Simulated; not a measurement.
The starting structures come from a database of crystals and need not be the phases stable at ambient conditions.

By PBEsol, the system below comes out a metal.

## Open channels of MnPd (Pm-3m, CsCl type, not sure to be the ambient phase, 2 atoms a cell, 15.0 Å³ an atom, -6 GPa at this level) against energy

Calculation: PBEsol (plane waves, PAW).

Direction: normal of (001); mesh across the current 30×30; rigid bands, no spin-orbit coupling. The ferromagnetic order is imposed.

| E − E_F (eV) | G/A, both spins (10¹⁵ S/m²) |
|---|---|
| -1.4 | 1.2 |
| -1.2 | 1.1 |
| -1.0 | 1.1 |
| -0.8 | 0.92 |
| -0.6 | 0.60 |
| -0.4 | ___ |
| -0.2 | ___ |
| 0.0 | 0.84 |
| 0.2 | ___ |
| 0.4 | 1.0 |
| 0.6 | 1.1 |
| 0.8 | 1.2 |
| 1.0 | 1.2 |
| 1.2 | 1.1 |
| 1.4 | 1.1 |

**Question.** What belongs in the gaps?

**Answer.** 
- -0.4, G/A, both spins (10¹⁵ S/m²): 0.58
- -0.2, G/A, both spins (10¹⁵ S/m²): 0.74
- 0.2, G/A, both spins (10¹⁵ S/m²): 0.91
